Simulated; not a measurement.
Surface energy of the (332) surface of bcc Fe, ferromagnetic in its 1x1 cell, outermost plane spacing 0.60 Å in the ideal cut, worked from total energies, which count from the potentials' own zero.

Calculation: LDA, at the PBE geometry (plane waves to 420 eV, PAW).

Slab: 18 atoms, 10.3 Å thick at the start (thin: gaps and levels are the slab's own); k 9x8x1, smearing 0.1 eV, dipole-corrected; single point; on the structure that PBE left under its start's symmetry; spin-polarised, no spin-orbit, no U.

| quantity | value |
|---|---|
| slab, Fe18 | -79549.9178 eV |
| bulk cell, Fe, on the slab's in-plane mesh | -4419.8850 eV |
| area of one face | 18.792 Å² |

Task: What surface energy follows, as the mean over the slab's two faces?

Result: the slab holds N = 18 bulk cells, so E(slab) − N·E(bulk) = 8.012 eV. Divided by 2A = 37.58 Å² this is 213.2 meV/Å², and with 1 eV/Å² = 16.02 J/m², γ = 3.42 J/m².
